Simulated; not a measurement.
Structures of equal composition on the (111) surface of fcc Pt: a pseudomorphic layer of Au in the host's stacking; a pseudomorphic layer of Au in the other hollow. The slabs share one bottom face, and each structure is named by its start. These are constructed structures in small cells; real faces may alloy, dewet or reconstruct in larger ones, and not all known structures of the face are among them. Slabs of six Pt planes with the Au layer on top, Fermi-Dirac smearing of 0.1 eV. Bottom of the slabs: a bare face, its two planes held. Relaxed from the named starts with such symmetry as they have, on meshes of like density; energies extrapolated to zero smearing; no spin-orbit coupling, no U. Spin-polarised runs, if any, are marked in brackets, and their order is one that fits the cell; the others ran without spin.

Level of theory: PBE (plane waves to 420 eV, PAW).

**Question.** Put the candidates in order of energy per 1x1 cell, lowest first, for PBE.

**Answer.** a pseudomorphic layer of Au in the host's stacking (0.000 eV), a pseudomorphic layer of Au in the other hollow (0.027 eV)
